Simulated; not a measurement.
Consider the following.

```yaml
crystal:
  lattice:
    - [2.57802, 0.00000, 0.00000]
    - [1.28901, 2.23263, 0.00000]
    - [1.28901, -0.74421, 2.05781]
  atoms:
    - { symbol: C, position: [0.00021, 0.99990, 0.99969] }
    - { symbol: C, position: [0.49979, 0.25010, 0.75031] }
```

No spin polarisation.

Computed with plane-wave PAW DFT at the PBE level (unnamed code 420 eV), spin-orbit coupling left out. k-mesh 16×16×16 (Γ-centred); smearing 0.05 eV (Fermi–Dirac).

### Question
Predict the in-plane stress, band gap, gap character and space group.

### Answer
Mean in-plane stress (compression positive): -23.2 GPa
Band gap: 4.02 eV
Gap character: indirect, Γ → F–Γ (26 % along)
Space group: R-3m (No. 166)

The cells carry an imposed strain or load. Stability against distortions was not tested. The cell was made from C in the diamond structure (space group Fd-3m, No. 227) by this change: biaxial strain +2.08 %, plane normal [111], relaxed out of plane.
